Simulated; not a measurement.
Start of a relaxation of theta Al2O3 (0 0 1) on beta Ga2O3 (0 0 1) (film strained to the substrate, faces as cut), prepared with a machine-learned potential:

```
CELL_PARAMETERS angstrom
      3.08342     0.00000     0.01978
      1.54171     6.22748     0.22166
     -0.19768     0.41959    26.76291
ATOMIC_POSITIONS crystal
  Ga 0.97822 0.02645 0.03617
  Ga 0.34058 0.32194 0.12231
  Ga 0.27362 0.52226 0.24779
  Ga 0.51699 0.04122 0.33741
  Ga 0.59886 0.79322 0.14254
  Ga 0.00457 0.05220 0.22511
  Ga 0.40842 0.23862 0.46250
  Ga 0.74822 0.52943 0.54872
  Ga 0.78008 0.51134 0.36014
  Ga 0.14049 0.76750 0.44276
  O  0.06455 0.85882 0.10255
  O  0.39393 0.20040 0.06132
  O  0.75966 0.48281 0.12998
  O  0.56346 0.85052 0.01242
  O  0.24607 0.57910 0.31533
  O  0.54172 0.98417 0.26967
  O  0.15786 0.74943 0.19903
  O  0.46642 0.09751 0.17383
  O  0.93559 0.20290 0.34690
  O  0.85290 0.36141 0.23765
  O  0.33917 0.35518 0.52406
  O  0.67162 0.70177 0.48265
  O  0.29958 0.46526 0.41113
  O  0.63104 0.81314 0.38577
  O  0.15783 0.70149 0.57288
  O  0.98781 0.07878 0.45353
  Al 0.41914 0.99194 0.75055
  Al 0.09672 0.81954 0.63225
  Al 0.35366 0.28738 0.64694
  Al 0.16491 0.52757 0.73605
  Al 0.61604 0.72631 0.95501
  Al 0.64075 0.54568 0.83981
  Al 0.91148 0.00095 0.85801
  Al 0.36719 0.26147 0.93729
  O  0.83649 0.32451 0.61355
  O  0.67546 0.50474 0.77372
  O  0.30289 0.23877 0.71519
  O  0.22936 0.57984 0.67109
  O  0.52195 0.96784 0.64008
  O  0.99049 0.84890 0.73998
  O  0.38756 0.03896 0.81619
  O  0.89207 0.20960 0.97291
  O  0.48359 0.95776 0.90877
  O  0.74840 0.30206 0.87928
  O  0.07008 0.68876 0.84855
  O  0.19349 0.57387 0.94840
```

Method: PBE (plane waves to 420 eV, PAW). Scalar-relativistic, without spin–orbit coupling; the runs are not spin-polarised. Its k-point mesh 8×4×1, Fermi–Dirac width 0.05 eV.

Held fixed: cell quantities a, b, gamma; free forces relaxed under 0.04 eV/Å.

**Question.** What does it relax into, and how much energy is released?

**Answer.** The energy falls by 0.488 eV, and the end has space group P-1.

```
CELL_PARAMETERS angstrom
      3.08160    -0.00323     0.10771
      1.54011     6.22464     0.29900
      0.56418     0.55758    26.92071
ATOMIC_POSITIONS crystal
  Ga 0.16606 0.01050 0.03855
  Ga 0.47140 0.31659 0.12278
  Ga 0.31014 0.51375 0.24924
  Ga 0.50526 0.03771 0.33719
  Ga 0.72503 0.78662 0.14610
  Ga 0.05547 0.04630 0.22593
  Ga 0.34418 0.23486 0.46365
  Ga 0.64962 0.54096 0.54788
  Ga 0.75996 0.50516 0.36049
  Ga 0.09055 0.76484 0.44032
  O  0.21362 0.85024 0.10443
  O  0.56641 0.18538 0.06321
  O  0.88678 0.47752 0.13114
  O  0.76233 0.84161 0.01448
  O  0.24858 0.57122 0.31619
  O  0.56682 0.98025 0.27023
  O  0.21938 0.74370 0.20034
  O  0.55924 0.08966 0.17432
  O  0.92103 0.19484 0.34862
  O  0.89437 0.35662 0.23780
  O  0.24925 0.36607 0.52321
  O  0.60198 0.70122 0.48199
  O  0.25625 0.46180 0.41211
  O  0.59606 0.80777 0.38609
  O  0.05336 0.70983 0.57195
  O  0.92880 0.07393 0.45529
  Al 0.31897 0.99721 0.74825
  Al 0.96317 0.83416 0.62991
  Al 0.22253 0.29789 0.64705
  Al 0.05442 0.54107 0.73492
  Al 0.85255 0.71727 0.95652
  Al 0.49712 0.55423 0.83818
  Al 0.76163 0.01036 0.85151
  Al 0.59324 0.25355 0.93938
  O  0.71941 0.33762 0.61279
  O  0.54653 0.52097 0.77156
  O  0.20841 0.25048 0.71535
  O  0.06723 0.59056 0.66862
  O  0.38500 0.98186 0.63858
  O  0.89225 0.86072 0.73809
  O  0.26953 0.03047 0.81487
  O  0.09635 0.21381 0.97363
  O  0.74846 0.96088 0.91781
  O  0.60768 0.30096 0.87108
  O  0.92383 0.69073 0.84834
  O  0.43073 0.56957 0.94785
```
